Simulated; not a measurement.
## SiC, element substitutions

The parent structure is SiC in the wurtzite structure (space group P6_3mc, No. 186; a = 3.092 Å, c = 5.074 Å).

Each row replaces one element on all its sites; cell and atoms are relaxed.

Level of theory: PBE, scalar-relativistic without spin-orbit coupling, earlier PAW set.

```tsv
case	shortest interatomic distance	space group
base	1.893 Å	P6_3mc (No. 186)
C → Te	2.706 Å	P6_3mc (No. 186)
Si → Pb	___	P6_3mc (No. 186)
Si → Mn	___	P6_3/mmc (No. 194)
```

Task: Some entries are withheld; estimate them.

Result: 
- Si → Pb, shortest interatomic distance: 2.311 Å
- Si → Mn, shortest interatomic distance: 1.925 Å

Other magnetic orders, which the real material may have, were not ruled out. Stability against distortions was not tested. As relaxed here, SiTe, PbC and MnC are hypothetical phases, not in the database extracts checked. MnC was run spin-polarised and is ferromagnetic here; the other runs are not spin-polarised. SiTe and MnC changed shape or symmetry markedly on relaxing: MnC left the wurtzite structure, and SiTe may have left it too.
